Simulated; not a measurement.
```xyz
12
Lattice="4.2375 0.0000 0.0000 -2.1188 3.6698 0.0000 0.0000 0.0000 20.7618" Properties=species:S:1:pos:R:3 pbc="T T T"
Hg     0.0000     0.0000    -0.0038
S      0.0000     0.0000     2.5992
Hg     0.0000     4.8931     3.4578
S      0.0000     4.8931     6.0558
Hg     0.0000     2.4465     6.9162
S      0.0000     2.4465     9.5191
Hg     0.0000     4.8931    10.3783
S      0.0000     4.8931    12.9801
Hg     0.0000     2.4465    13.8392
S      0.0000     2.4465    16.4413
Hg     0.0000     4.8931    17.2996
S      0.0000     4.8931    19.8975
```

Levels used, each named beside its values: PBE (plane waves to 420 eV, PAW); HSE06 (plane waves to 420 eV, PAW). Geometries and values that name no level are of the first. No spin–orbit coupling; with elements this heavy it can move edges by tenths of an eV. Its k-point mesh 12×12×2, Fermi–Dirac width 0.01 eV. HSE06 ran on meshes of its own (6×6×1); its edges and gaps are taken over the mesh and over extra points off it, mostly where PBE has its edges.

**Question.** Which polytype is this, and how does it compare with the cubic form?

**Answer.** HgS 6H (hchhhc), stacking ACBCBC, hexagonality 67 %, space group P3m1 (a stacking that need not occur in nature); +2.0 meV/atom against 3C, layer spacing over a = 0.8166 (ideal 0.8165), PBE gap 0.00 eV, HSE06 gap 0.35 eV.
